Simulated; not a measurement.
Substrate model: Si(100) 2x1 dimer surface, one row of 4 dimers, 5 layers, bottom layer H-capped and fixed, every top atom capped by H; cell 7.7 x 15.3 Å; two neighbouring H replaced by SH; about 5 Å thick over the host's atoms, 24 atoms held; the lower dihydride is canted and the layers over it are shifted sideways by a few tenths of an Å, alike in all states. All values below come from PBE-D3(BJ) (plane waves to 420 eV, PAW). Sampling: 2x1x1 k points. The slab states were run without spin polarisation. Results hold for this slab, coverage and mesh. No zero-point or entropy terms are included. Each state was relaxed from one prepared geometry.

End state of this step: the surface fragment of BF3 exchanges a second ligand with a neighbouring S-H group. Atoms near the product:

```
atom     x (Å)  y (Å)   z (Å)
------  ------  -----  ------
Si(1)    1.693  4.457   7.625
Si(3)   -3.579  4.464   7.628
Si(5)    1.042  6.353   6.392
Si(7)   -2.964  6.369   6.401
H(30)    1.176  4.417   9.029
H(31)   -3.048  4.443   9.027
Si(32)   1.672  8.320   7.502
S(62)   -3.212  8.319   9.693
S(64)    1.153  8.412   9.622
H(65)   -0.205  6.733   9.528
B(a0)    2.800  8.305  10.436
F(a1)    2.757  8.246  11.771
F(a2)   -0.851  6.126   9.175
```

Problem. What energy does it take to move HF into the gas, one a cell, with the surface relaxed behind it, and what are its closest contacts before it leaves?

Solution. 0.31 eV. Its closest contacts to the rest of the cell: H(65)...S(64) 2.16 Å, F(a2)...H(30) 2.66 Å, H(65)...H(30) 2.74 Å.
